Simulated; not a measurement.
Structures of equal composition on the (100) surface of rock-salt TiC: Mo on all Ti sites of the second plane; Mo on all Ti sites of the top plane. The slabs share one bottom face, and each structure is named by its start. These are constructed structures in small cells; real faces may alloy, dewet or reconstruct in larger ones, and not all known structures of the face are among them. Slabs of about 10 Å with all that they carry, Fermi-Dirac smearing of 0.1 eV. Bottom of the slabs: a bare face, its two planes held. Relaxed from the named starts with such symmetry as they have, on meshes of like density; energies extrapolated to zero smearing; no spin-orbit coupling, no U. Spin-polarised runs, if any, are marked in brackets, and their order is one that fits the cell; the others ran without spin.

Host crystal: rock-salt TiC, a metal or without a clear band gap (PBE).

Computed with r2SCAN, at the PBE geometry (plane waves to 500 eV, PAW).

Q: Put the candidates in order of energy per 1x1 cell, lowest first, for r2SCAN, at the PBE geometry.

A: Mo on all Ti sites of the top plane (0.000 eV), Mo on all Ti sites of the second plane (0.374 eV)
